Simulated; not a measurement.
**Zinc-blende SrO (model structure)**

Method: PBE0 (PAW).

Settings: plane-wave cutoff 500 eV, 8×8×8 k mesh, Fermi–Dirac smearing 0.05 eV, scalar-relativistic PAW data made under PBE.

Cell (relaxed with r²SCAN):

Space group F-43m (No. 216); a = b = c = 5.584 Å, α = β = γ = 90.00°

| atom | site | symmetry | x | y | z |
|---|---|---|---|---|---|
| Sr | 4a | -43m | 0.0000 | 0.0000 | 0.0000 |
| O | 4d | -43m | 0.7500 | 0.7500 | 0.7500 |
(The calculation used a cell of 2 atoms; values per cell refer to that cell.)

| Property | Value |
|---|---|
| band gap | 4.56 eV (on the SCF k mesh) |

Note: the cell keeps the symmetry of its start, so it can be a saddle point; cell and atoms aren't relaxed at this level (pressure -0.3 GPa).

Spin–orbit coupling is not included.

A model structure was made by putting elements into a prototype or built by hand; it is no filed structure, need not be a known phase, and can be a saddle point held by its symmetry.
